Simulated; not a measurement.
Band offset of GaN/Al0.25Ga0.75N (10-10) on AlN by the potential line-up, from a (10-10) superlattice of 4 layers of GaN and 6 of Al0.25Ga0.75N (both in the wurtzite type), in-plane lattice that of AlN; the cell holds Ga34N40Al6 (the alloy is one fixed pattern in a 16-atom cell, repeated, and so ordered). Offsets are the edge of Al0.25Ga0.75N less that of GaN.

Values marked by level come from PBE (plane waves to 420 eV, PAW); HSE06 (plane waves to 420 eV, PAW). Geometries and values that name no level are of the first. No spin–orbit coupling; PBE gaps are too small against experiment. Its k-point mesh 4×5×1, Fermi–Dirac width 0.01 eV. HSE06 ran on meshes of its own (6×4×4, 3×4×3); its edges and gaps are taken over the mesh and over extra points off it, mostly where PBE has its edges.

```
quantity (eV)                                          GaN  Al0.25Ga0.75N
---------------------------------------------------  -----  -------------
valence edge over the bulk's mean potential (HSE06)  3.883          3.567
conduction edge over the same (HSE06)                7.096          7.317
```

In the superlattice the mean electrostatic potential energy in Al0.25Ga0.75N lies +0.071 eV against that in GaN (PBE).

Work out the offsets and the type of alignment.

Valence: 3.567 − (3.883) + (+0.071) = -0.245 eV. Conduction: 7.317 − (7.096) + (+0.071) = +0.292 eV. The junction is type I (straddling).
